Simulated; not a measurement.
**A short convergence ladder for CdI2 (P3m1, 6 atoms in the cell)**

```xyz
6
Lattice="4.2582 0.0000 0.0000 -2.1291 3.6877 0.0000 0.0000 0.0000 14.5233" Properties=species:S:1:pos:R:3 pbc="T T T"
Cd     0.0000     2.4585     7.3122
Cd     2.1291     1.2292     0.0006
I      0.0000     0.0000     8.9738
I      0.0000     0.0000     1.7121
I      2.1291     1.2292     5.5491
I      0.0000     2.4585    12.8107
```

Base method: LDA (PW92), default PAW files made with PBE (plane waves).

Base settings: basis.ecutwfc = 420 eV; kpoints.mp_grid.grid = 7 7 2; hamiltonian.xc = lda; hamiltonian.pseudopotentials = {kind: paw} (the program's default PAW files); scf.occupations.method = fixed.

**The width of Fermi-Dirac smearing**

In this ladder: scf.occupations.method = fermi_dirac.

The mesh stays at the base's, so the ladder's end is converged at best in this setting alone.

Only quantities that move along the ladder and can be compared are tabulated.

| scf.occupations.width | free energy less the last step's (meV/atom) | pressure (GPa) | largest difference of a force vector from the last step's (eV/Å) |
|---|---|---|---|
| 1 eV | -441.87 | 0.71 | 0.604 |
| 0.5 eV | -41.86 | -1.59 | 0.140 |
| 0.2 eV | -0.23 | -2.10 | 0.002 |
| 0.1 eV | 0.00 | -2.10 | 0.000 |
| 0.02 eV | 0.00 | -2.10 | 0.000 |

Widest scf.occupations.width that holds the free energy within 5 meV/atom of the last step, with all finer ones: 0.2 eV; the step before is off by 42 meV/atom.

Widest scf.occupations.width that holds the forces within 0.01 eV/Å of the last step, with all finer ones: 0.2 eV; the step before is off by 0.14 eV/Å.

Widest scf.occupations.width that holds the pressure within 0.2 GPa of the last step, with all finer ones: 0.2 eV; the step before is off by 0.51 GPa.

On the base run: the starting cell comes from a database of computed structures (which also holds hypothetical and non-ambient phases and stackings), without a prior relaxation at this level. Its lattice was rescaled by up to half a per cent. One atom was moved a little off its site on purpose. The program's pressure includes its estimate of the finite-basis (Pulay) stress.

Keys are those of the program.
